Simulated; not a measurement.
# A self-consistent single point of SrB6 (Pm-3m, 7 atoms in the cell) with the unnamed code

Level of theory: PBEsol, PAW files made with PBE (plane waves; the unnamed code).

This input was run:

Unnamed-code input:
```yaml
# SrB6
crystal:
  lattice:
    - [4.190210, 0.000000, 0.000000]
    - [0.000000, 4.190210, 0.000000]
    - [0.000000, 0.000000, 4.190210]
  atoms:
    - { symbol: Sr, position: [0.000000, 0.000000, 0.000000] }
    - { symbol: B, position: [0.203140, 0.500000, 0.500000] }
    - { symbol: B, position: [0.796860, 0.500000, 0.500000] }
    - { symbol: B, position: [0.500000, 0.203140, 0.500000] }
    - { symbol: B, position: [0.500000, 0.796860, 0.500000] }
    - { symbol: B, position: [0.500000, 0.500000, 0.203140] }
    - { symbol: B, position: [0.500000, 0.500000, 0.796860] }
basis:
  ecutwfc: 420.0
kpoints:
  mp_grid: { grid: [5, 5, 5] }
hamiltonian:
  xc: pbesol
  pseudopotentials: { paw: { folder: ./paw }, kind: paw }
scf:
  occupations: { method: fermi_dirac, width: 0.05 }
output:
  forces: true
  eigenvalues: true
  stress: true
```

Log, with long lists cut:

```
WARN dft: RAYON_NUM_THREADS=1 ignored (pool sized by the plan → 1); use --threads N
Pseudopotentials: kind: paw
Pseudopotential: Sr, paw, valence charge 10
Pseudopotential: B, paw, valence charge 3
Crystal: 7 atoms, lattice volume = 73.571 Å³
Basis set: ecut = 420 eV, 1419 PW (Γ), exchange–correlation on 60×60×60 points (8 copies of the dense FFT grid, shifted against one another)
Bands: 21, of which v1, the nominal top of the filled ones, is band 14 counted from 1 (13 counted from 0)
Symmetry: 48 space group operations
Space group: Pm-3m (ITA 221), of the structure as read, at distance tolerance 4.2e-5 Å
k-points: 10 of 125
PAW frozen core: Sr, regenerated for the run's functional, and the local potential with it
PAW frozen core: B, regenerated for the run's functional, and the local potential with it
Initial density: superposition of atomic densities (chi_scale 0.1, normalization cell, long waves kept (reshape's long-wave potential 0.00 eV rms))
Initial wavefunctions: pseudopotential atomic-orbital guess
Eigensolver: davidson
Functional: x = pbesol(κ = 0.804, μ = 0.12345679012345678), c = pbesol(β = 0.046)
SCF iter   1: F=—  HF=-4413.634804 eV  |F-HF|=—  |Δ(HF+E_count)|=         —  Δρ=7.08e-2  dr2=6.76e0  ethr=3.10e-3  ⟨swp⟩=8.9  Hψ=1453  notcnv=0  defer=1
all-band conjugate gradients solve this SCF's bands
preconditioner: auto → Resta (q_TF=auto, 2.323 Å⁻¹)
SCF iter   2: F=—  HF=-4411.794818 eV  |F-HF|=—  |Δ(HF+E_count)|=    1.84e0  Δρ=3.27e-2  dr2=1.33e0  ethr=3.10e-3  ⟨swp⟩=3.0  Hψ=455  notcnv=0  defer=20
SCF iter   3: F=—  HF=-4411.362071 eV  |F-HF|=—  |Δ(HF+E_count)|=   4.33e-1  Δρ=4.21e-3  dr2=1.23e-2  ethr=3.10e-3  ⟨swp⟩=3.1  Hψ=368  notcnv=0  defer=20
SCF iter   4: F=—  HF=-4411.365056 eV  |F-HF|=—  |Δ(HF+E_count)|=   2.99e-3  Δρ=9.10e-4  dr2=7.84e-4  ethr=4.40e-5  ⟨swp⟩=3.0  Hψ=437  notcnv=0  defer=19
SCF iter   5: F=—  HF=-4411.365375 eV  |F-HF|=—  |Δ(HF+E_count)|=   3.19e-4  Δρ=1.75e-4  dr2=3.16e-5  ethr=2.80e-6  ⟨swp⟩=2.3  Hψ=308  notcnv=0  defer=19
SCF iter   6: F=—  HF=-4411.365351 eV  |F-HF|=—  |Δ(HF+E_count)|=   2.42e-5  Δρ=3.58e-5  dr2=1.05e-6  ethr=1.13e-7  ⟨swp⟩=2.0  Hψ=282  notcnv=0  defer=19
SCF iter   7: F=-4411.365352 eV  HF=-4411.365352 eV  |F-HF|=3.38e-9  |Δ(HF+E_count)|=   8.53e-7  Δρ=5.48e-6  dr2=1.96e-8  ethr=3.57e-10  ⟨swp⟩=13.7  Hψ=1403  notcnv=0
SCF 1 converged in 7 iterations: F = -4411.365352 eV  dr2 = 1.96e-8
SCF converged after 7 iterations
Free energy (F): -4411.365352 eV
Harris-Foulkes:  -4411.365352 eV  (|F-HF|=3.38e-9)
Internal energy: -4411.358656 eV  (E = F + TS)
E sigma→0 (E₀):  -4411.362004 eV
Entropy (-TS):   -0.006696 eV (-0.957 meV/atom)
Fermi energy:    8.811366 eV
--- Per-component energies (eV) ---
  E_band       = -28.906506
  E_kinetic    = 533.776351
  E_local      = -739.889095  (includes V_loc(G=0)·N_el)
  E_nonlocal   = 281.630658
  E_hartree    = 171.765309
  E_xc         = -371.447661
  E_vxc        = -389.026500  (∫ρ·V_xc dr)
  E_paw        = -3090.429895  (= ΣΔE_a)
  E_vpaw       = -58.929909  (= ΣTr[D̂ρ^β])
  E_aug_tail   = 0.000025  (compensation charges beyond the density's cutoff)
  E_ewald      = -1196.986962
  E_core_change = 0.222613  (= ΣΔE_core)
  E_smearing   = -0.006696  (= −TS)
  E_closure    = 0.000000  (closes the sum)
  Σ components = -4411.365352   (vs F -4411.365352, Δ=0.00e0)
--- Forces (eV/Å), atoms counted from 1 ---
  atom   1  Sr    -0.00000000     0.00000000     0.00000000
  atom   2  B     -0.04911183     0.00000000     0.00000000
  atom   3  B      0.04911183    -0.00000000     0.00000000
  atom   4  B     -0.00000000    -0.04911183    -0.00000000
  atom   5  B      0.00000000     0.04911183    -0.00000000
  atom   6  B     -0.00000000    -0.00000000    -0.04911183
  atom   7  B     -0.00000000    -0.00000000     0.04911183
  max |Σ_I F_I| component: 5.20e-18 eV/Å
--- Stress (GPa, compression-positive) ---
       -1.908761      -0.000000       0.000000
       -0.000000      -1.908761       0.000000
       -0.000000       0.000000      -1.908761
  P = ⅓ Tr σ = -1.9088 GPa (-19.088 kbar)
  The stress holds the Pulay correction. Without it, at fixed plane waves, as pw.x and ABINIT print it: P = -2.0546 GPa
--- Band table (eV; the first three rows and the last of 10) ---
  k-point 0: bands = ["-25.7197", "-7.7855", "-7.7855", "-7.7855", "-5.3796", "2.2079", "2.4834", "2.4834", "2.4834", "3.6050", "3.6050", "8.4646", "8.4646", "8.4646", "11.5555", "11.5555", "11.5555", "12.8247", "12.8247", "15.3200", "15.3200"]
  k-point 1: bands = ["-25.7169", "-7.9039", "-7.7740", "-7.7740", "-5.1898", "0.8452", "2.5480", "2.5480", "2.8431", "3.7352", "5.0892", "7.6555", "7.6555", "8.5791", "10.0500", "12.3886", "12.3886", "13.1942", "14.4439", "14.6938", "14.7753"]
  k-point 2: bands = ["-25.7123", "-8.0747", "-7.7553", "-7.7553", "-4.8689", "-0.2231", "2.6647", "2.6647", "3.0981", "3.9814", "6.7970", "6.7970", "6.8384", "8.7879", "8.8327", "12.4120", "12.4120", "13.2644", "14.0044", "14.8171", "16.3939"]
  k-point 9: bands = ["-25.6982", "-7.9179", "-7.9063", "-7.9063", "-4.6294", "0.5578", "0.5578", "0.6136", "4.9541", "5.1794", "5.1794", "7.3127", "7.5115", "7.5115", "14.2817", "14.5681", "14.5681", "14.7978", "15.0360", "15.2008", "15.2008"]
```

The run converged in 7 iterations.

The starting cell comes from a database of computed structures (which also holds hypothetical and non-ambient phases and stackings), without a prior relaxation at this level. The unnamed code's pressure includes its estimate of the finite-basis (Pulay) stress.
